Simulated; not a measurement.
## A computed series for InP: response to strain

Consider InP in the zinc blende structure (space group F-43m, No. 216).

```yaml
crystal:
  lattice:
    - [0.00000, 2.97976, 2.97976]
    - [2.97976, 0.00000, 2.97976]
    - [2.97976, 2.97976, 0.00000]
  atoms:
    - { symbol: In, position: [0.00000, 0.00000, 0.00000] }
    - { symbol: P, position: [0.25000, 0.25000, 0.25000] }
```

Cartesian axes are those of the cell as printed.

Strains are applied to the cell and any free atomic positions relax.

Calculations: PBE (plane waves to 420 eV, PAW, no SOC).

Notes on the quantities. energy relative to the base: free energy F.

| uniaxial strain ε_zz (%) | energy relative to the base (meV/atom) |
|---|---|
| 0 | 0.0 |
| 0.5 | 0.2 |
| 1 | 0.7 |
| 1.5 | 1.6 |
| 2 | 2.8 |
| 2.5 | ? |
| 3 | 6.3 |

**Question.** Fit ΔE = Aε² + Bε³ (ε in %) to the rows shown and predict the withheld row.

**Answer.** Least squares on the printed values gives A = 0.710 and B = -0.0033 meV/atom (largest residual 0.0 meV/atom); this predicts 4.4 meV/atom, and the run gives 4.4 meV/atom, in agreement.

No phonon test of stability was made.

The program is a code for electronic structure.
